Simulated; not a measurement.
Consider a 16-atom cell of (Ga,Nb)N started in the rock salt structure, site fractions Ga 0.250, Nb 0.750, short-range order -0.11 in the first shell of the mixed sites (0 is random, a negative value favours unlike neighbours), space group C2/m at the end, reached from a slightly distorted start without symmetry (P1).

Method: PBE (plane waves to 420 eV, PAW). Spin–orbit coupling is left out; the runs are not spin-polarised. Its k-point mesh 5×5×5, Fermi–Dirac width 0.05 eV.

Problem. Predict the alloy's volume and bond lengths.

Solution. 
* **volume per atom**: 10.69 Å³
* **N–Nb bonds**: 2.239 Å on average, from 2.136 to 2.361 (36)
* **Ga–N bonds**: 2.127 Å on average, from 2.097 to 2.138 (12)
* **coordination**: six nitrogen neighbours per metal atom on average, as in rock salt
